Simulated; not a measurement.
Base system: IrO2 in the rutile structure (space group P4_2/mnm, No. 136; a = 4.488 Å, c = 3.161 Å).

Level of theory: r2SCAN, PAW, cutoff 500 eV, no spin-orbit coupling.

Before the change:

The c/a ratio is 0.704 and the lattice parameter a is 4.488 Å.

One thing is altered: full substitution Ir → Os, then cell and atoms are relaxed.

Task: Estimate the effect on the c/a ratio and lattice parameter a.

Result: The c/a ratio increases by 0.0103 (0.704 → 0.715); the lattice parameter a shrinks by 0.021 Å to 4.467 Å.

Whether these cells are dynamically stable was not tested. No Hubbard U is applied, and correlation can decide whether such a compound is a metal. The final runs are not spin-polarised.
